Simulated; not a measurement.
BaF2 (Pnma, No. 62, 12 atoms in the cell; start mp-555585; a measured phase of this formula has another space group) was calculated with r²SCAN (plane waves, PAW).

Settings: plane-wave cutoff 560 eV, 6×8×4 k mesh (along the axes of the cell as run), Fermi–Dirac smearing 0.01 eV, scalar-relativistic PAW data made under PBE.

Cell (relaxed with PBEsol):

Space group Pnma (No. 62); a = 6.6443 Å, b = 4.0126 Å, c = 7.8578 Å, α = β = γ = 90.00°

| atom | site | symmetry | x | y | z |
|---|---|---|---|---|---|
| Ba | 4c | .m. | 0.2498 | 0.7500 | 0.1145 |
| F | 4c | .m. | 0.0278 | 0.2500 | 0.3330 |
| F | 4c | .m. | 0.1412 | 0.2500 | 0.9297 |

Problem. Give the computed band gap.

Solution. 
- band gap: 7.83 eV

Note: cell and atoms aren't relaxed at this level (largest force component 0.09 eV/Å, pressure 1.9 GPa).

Spin–orbit coupling is not included.

Static lattice: no zero-point or thermal effects.

Cost on a shared machine: around 4 core-minutes (rough).

A start named mp-… is a Materials Project structure, which need not be a measured phase.

The program is an electronic-structure code.
